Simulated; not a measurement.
The reference is a 12-atom supercell of Mo in the bcc (W type) structure (space group Im-3m, No. 229; a = 3.161 Å) at its relaxed geometry.

(Cell as relaxed with PBE.)

Levels (PAW): PBE (420 eV, no spin-orbit coupling); r2SCAN (500 eV, no spin-orbit coupling).

Each level relaxes its own structure.

Now apply this change: a neutral Ni on a Mo site, atoms relaxed at fixed cell, starting from a slightly rattled geometry.

| quantity | PBE | r2SCAN |
|---|---|---|
| pressure | -5.1 GPa | -5.8 GPa |
| largest displacement of a host atom from its site in the perfect cell | 0.06 Å | 0.06 Å |

PBE's pressure lies 0.7 GPa above r2SCAN's; the two agree on the largest displacement of a host atom from its site in the perfect cell. Neither level is exact; r2SCAN is the comparison here, not a measurement.

Other magnetic orders, which the real material may have, were not ruled out. In so small a cell the defect repeats every few ångströms: this is an ordered compound, not a dilute defect. Starting moments died away, wholly or in part, for Ni on a Mo site; another magnetic solution may exist. Spin-polarised in the final run: PBE Ni on a Mo site and r2SCAN Ni on a Mo site; the other runs are not.
